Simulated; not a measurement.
Consider BP in the zinc blende structure (space group F-43m, No. 216).

BP is modelled in the cubic space group F-43m (No. 216), the zinc blende structure, Pearson symbol cF8. Conventional cell: a = 4.5366 Å, b = 4.5366 Å, c = 4.5366 Å, α = 90.00°, β = 90.00°, γ = 90.00°. P on 4c sees 4 B at 1.964 Å (tetrahedral). B on 4a sees 4 P at 1.964 Å (tetrahedral). (Neighbours: up to the widest gap in distance over summed covalent radii, below 1.35, at either atom.)
(The calculation used a cell of 2 atoms; values per cell refer to that cell.)

Calculations: Kohn–Sham DFT with the r2SCAN functional, run with PAW and 500 eV plane waves, spin-orbit coupling left out.

One change was made to it. Results:

```tsv
quantity	base	after
lattice parameter a	4.537 Å	4.546 Å
width of the top valence band	5.74 eV	5.71 eV
```

**Question.** Name the change that was made.
A. pressure −1 GPa
B. pressure −2 GPa
C. pressure 45 GPa

**Answer.** A, pressure −1 GPa. For comparison, the lattice parameter a in the other runs: pressure −2 GPa gives 4.555 Å; pressure 45 GPa gives 4.261 Å.

Load acts through the strain it causes; cell and atoms are relaxed under it. No phonon test of stability was made. No other phases were tried under pressure.
